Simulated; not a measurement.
A structure of TiSe2 on PtS2 (PtS2 octahedral (1T); TiSe2 octahedral (1T); layers strained to one cell) off equilibrium:

```xyz
6
Lattice="3.5413 0.0000 0.0000 -1.7707 3.0669 0.0000 0.0000 0.0000 26.6600" Properties=species:S:1:pos:R:3 pbc="T T T"
S      1.7707     1.0223     9.0000
Pt     0.0000     0.0000    10.2300
S      0.0000     2.0446    11.4600
Se     0.0000     2.0446    14.5600
Ti     0.0000     0.0000    16.1100
Se     1.7707     1.0223    17.6600
```

These are PBE (plane waves to 420 eV, PAW) values and carry that method's errors. Scalar-relativistic, without spin–orbit coupling; the runs are not spin-polarised. Its k-point mesh 15×15×1, Fermi–Dirac width 0.05 eV. A dipole correction is on.

Q: What forces act on the atoms (eV/Å, in the order given)?

A: 
```
atom     Fx     Fy      Fz
----  -----  -----  ------
S1    0.000  0.000  -0.249
Pt2   0.000  0.000  -0.065
S3    0.000  0.000  -0.190
Se4   0.000  0.000   0.560
Ti5   0.000  0.000  -0.119
Se6   0.000  0.000   0.064
```
